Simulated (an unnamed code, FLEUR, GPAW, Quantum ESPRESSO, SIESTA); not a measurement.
One structure in several programs: MgTi2 (Cmcm, 6 atoms in the cell)

Self-consistent single point.

```xyz
6
Lattice="1.5072 -8.1313 0.0000 1.5072 8.1313 0.0000 0.0000 0.0000 4.9029" Properties=species:S:1:pos:R:3 pbc="T T T"
Mg     1.5072    -4.5912     1.2257
Mg     1.5072     4.5912     3.6772
Ti     1.5072     6.5109     1.2257
Ti     1.5072    -6.5109     3.6772
Ti     1.5072     0.8122     1.2257
Ti     1.5072    -0.8122     3.6772
```

All programs got the same cell, k-point mesh and kind of occupations (in the unnamed code's words: kpoints.mp_grid.grid = 5 5 3; scf.occupations.method = gaussian; scf.occupations.width = 0.2 eV); potentials, basis and cutoffs are each program's usual ones.

```
code                                                                                                                                 model  pressure (GPa)  largest force (eV/Å)  k-points         cutoff
----------------  ------------------------------------------------------------------------------------------------------------------------  --------------  --------------------  --------  -------------
SIESTA            LDA PW92, numerical atomic orbitals DZP, PseudoDojo LDA standard norm-conserving potentials (rewritten from UPF to PSML)           -9.31                 0.685        38    grid 350 Ry
FLEUR                                                     LDA (Vosko-Wilk-Nusair), all-electron FLAPW (FLEUR), scalar-relativistic valence               –                 0.435        18  Kmax 4 1/bohr
unnamed                                                                                                LDA (PW92), PAW files made with PBE           -9.74                 0.454        18        default
GPAW                                                                         LDA (Perdew-Wang 92), GPAW PAW datasets LDA (gpaw-data 1.0.1)           -9.74                 0.437        18         800 eV
Quantum ESPRESSO                                                                       LDA (PZ), GBRV 1.5 ultrasoft (LDA) pseudopotentials           -9.73                 0.450        18          50 Ry
```

Size of the force on each atom (eV/Å): Sizes of forces hide their directions.

```
code                Mg1    Mg2    Ti3    Ti4    Ti5    Ti6
----------------  -----  -----  -----  -----  -----  -----
SIESTA            0.080  0.080  0.685  0.685  0.554  0.554
FLEUR             0.135  0.135  0.435  0.435  0.352  0.352
unnamed           0.137  0.137  0.454  0.454  0.372  0.372
GPAW              0.133  0.133  0.437  0.437  0.361  0.361
Quantum ESPRESSO  0.136  0.136  0.450  0.450  0.368  0.368
```

A dash marks a value that a program does not give, or that is left out as unsure.

The spread over the programs that give each value: pressure within 0.43 GPa; largest force within 0.250 eV/Å.

The starting cell comes from a database of computed structures (which also holds hypothetical and non-ambient phases and stackings), without a prior relaxation at this level. Its lattice was rescaled by a random factor within 2.5 % of one. On the unnamed code's run: Spin polarisation is off. In the base run, with a pressure of about -10 GPa the cell is away from its equilibrium volume at this level. Without a gap this mesh is coarse (it stands for a supercell whose shortest vector is 15 Å).

Task: Why do the programs differ, and what cannot be compared?

Result: Differences of this kind can come from the potentials, where these differ, and from what each basis and cutoff leave unconverged. The zero of total energies and Fermi levels follows the potentials and each program's conventions, so they are not compared here. SIESTA uses small atom-centred bases, whose incompleteness enters pressures, forces and empty levels differently from a plane-wave cutoff. FLEUR treats all electrons, but the usual bases taken here (sphere radii, linearisation, local orbitals, empty states) were not tested for convergence, so the values are no reference for the others. The unnamed code's pressure is given at a fixed set of plane waves, as the other plane-wave codes print theirs. The same LDA comes in different parametrisations, which differ slightly. The programs reduce the same mesh by symmetry to different extents, which changes the work and not the result. In the forces, SIESTA stands apart: its largest is 0.685 eV/Å, against 0.437 to 0.454 eV/Å in the plane-wave programs, which agree closely with each other.

The shared mesh is coarse (it stands for a supercell whose shortest vector is 15 Å), so the values are not converged in it.

Left out of this page: ABINIT (stopped by limits of time or memory); Elk (not drawn, or without a comparable value).

The unnamed code is a program for electronic structure.

Keys are those of the unnamed code.
